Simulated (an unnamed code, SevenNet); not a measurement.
For Hf2Si (I4/mcm, No. 140, 6 atoms in the cell; start mp-9938), the machine-learned potential SevenNet-l3i5 (trained on PBE and PBE+U data) gives:

| Quantity | Result |
|---|---|
| equilibrium lattice constant a | 6.585 Å |
| c axis length | 5.183 Å |

Problem. What does r²SCAN in the unnamed code (PAW) give for the same quantities?

Solution. 
- lattice constant a: 6.559 Å (falls by 0.4 %)
- lattice parameter c: 5.170 Å (shrinks by 0.3 %)

Changes are worked out from the printed values.

Unless a cell is named, each level is at its own relaxed cell (SevenNet-l3i5 18.73, r²SCAN 18.53 Å³/atom).

Levels without +SOC leave out spin–orbit coupling, which shifts energies and cells of such heavy elements.

Caveats: the relaxation could not lower the start's symmetry, so the cell can be a saddle point above a distorted one (SevenNet-l3i5, r²SCAN). The unnamed code's density-functional and Hartree–Fock values are scalar-relativistic unless marked +SOC, with PAW data made under PBE.

A start named mp-… is a Materials Project structure, which need not be a measured phase.

The unnamed code is a program for electronic structure.
